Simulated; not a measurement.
The parent structure is CdTe (space group P3_121, No. 152; a = 4.524 Å, c = 10.262 Å; a cell from a computed database, its experimental status unchecked). Axes: x lies along a and z along c of the hexagonal cell.

It is then changed as follows: a pure shear with ε_yz = ε_zy = 0.0240; the atoms relax in the strained cell.

Levels (PAW): PBEsol (420 eV, no spin-orbit coupling); r2SCAN (500 eV, no spin-orbit coupling); HSE06 (420 eV, no spin-orbit coupling).

One geometry, relaxed with PBEsol, under each level:

```json
[
 {"level": "PBEsol", "band gap": "0.11 eV", "lowest conduction level above the VBM at special points": "Γ 0.11 eV; C 1.03 eV; C₂ 1.03 eV; L₂ 1.19 eV", "pressure": "0.4 kbar"},
 {"level": "r2SCAN", "band gap": "0.73 eV", "lowest conduction level above the VBM at special points": "Γ 0.73 eV; C 1.46 eV; C₂ 1.46 eV; L₂ 1.63 eV", "pressure": "18.9 kbar"},
 {"level": "HSE06", "band gap": "(withheld)", "lowest conduction level above the VBM at special points": "(withheld)", "pressure": "–"}
]
```

Question: Give the withheld HSE06 results.

Answer: 
- HSE06, band gap: 1.00 eV
- HSE06, lowest conduction level above the VBM at special points: Γ 1.00 eV; C 1.84 eV; C₂ 1.84 eV

Single points use the geometry relaxed with PBEsol. Their cutoffs differ, which shifts pressures a little. The hybrid gap comes from the SCF mesh plus the semilocal run's edge points and a few special points and is an upper bound. Spin-orbit coupling, missing from the scalar runs, can matter with Te. No phonon test of stability was made. This is not the structure that CdTe has at room temperature and ambient pressure. The zero or small gap of CdTe can change with the level of theory. Labels are those of the standard path for the cell's own space group.
